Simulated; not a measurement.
## Pulling apart fluorite on a (110) plane

A periodic column of 21 atoms of fluorite on a (110) plane, 13.6 Å high with a cross-section of 21.47 Å², is opened rigidly by δ between two planes (each of composition CaF₂) that lie 1.95 Å apart in the crystal; no atom relaxes. E is the energy per area over the closed crystal. It reaches 1.42 J/m² at δ = 3.5 Å and 1.442 J/m² at 7 Å, which is taken as W, the work of separation into unrelaxed faces. Rose's binding relation, made for metals, has E = W·[1 - (1 + t)·exp(-t)] with t = δ/λ, so each row gives a t, and t should be a line through zero in δ. At large t a small error in W moves t much: 1 % in W is about 0.05 at t = 3. Method: PBE (plane waves to 420 eV, PAW). All rows share a 7×5×2 k mesh and Fermi-Dirac smearing of 0.05 eV (energies taken to zero smearing), without spin polarisation or spin-orbit coupling.

| δ (Å) | t | E (J/m²) |
|---|---|---|
| 0.30 | 0.57 | 0.164 |
| 0.45 | 0.86 | 0.307 |
| 0.60 | 1.14 | 0.455 |
| 0.80 | 1.51 | 0.642 |
| 1.00 | 1.87 | 0.805 |
| 1.70 | ? | ? |

Question: Using a straight line, estimate the missing t at δ = 1.70 from the other rows, showing the fit.

Answer: With u = δ - 0.63, the rows have u = -0.33000, -0.18000, -0.03000, 0.17000, 0.37000. Means: u 0, t 1.190. About the means, the sum of products is 0.57150 and the sum of squares of u is 0.30800; the slope is their ratio. Least squares gives t = 1.190 + 1.856·u. Residuals (row less fit): -0.008, 0.004, 0.006, 0.004, -0.007; standard error 0.008 (degrees of freedom: 3). The slope gives λ = 0.54 Å, and the line's value at δ = 0 is 0.02, where the relation has zero. The relation's largest opening stress is W/(e·λ) = 1.442/(2.718 × 0.54) × 10 = 10 GPa; the steepest step between computed openings has 10 GPa. At the withheld row, u = 1.07000, so t = 1.190 + 1.856 × 1.07000 = 3.176. The calculation gives 3.09, 0.086 below the prediction (3.4 % of the range of t in the table). The row lies outside the fitted rows, so this is an extrapolation.

 Openings of 0.15, 1.3, 2.2 and 2.8 Å were run too and aren't shown. Only series are tabulated where E rises all the way to W of 0.6 J/m² or more and the shown t lie near a line through zero, so the table doesn't show how often the relation holds.

In energy, the predicted t means E = 1.442 × [1 - (1 + 3.18)·exp(-3.18)] = 1.19 J/m², against 1.17 J/m² from the run.

Each row is one calculation, so residuals can be the form's limits or numerical noise.
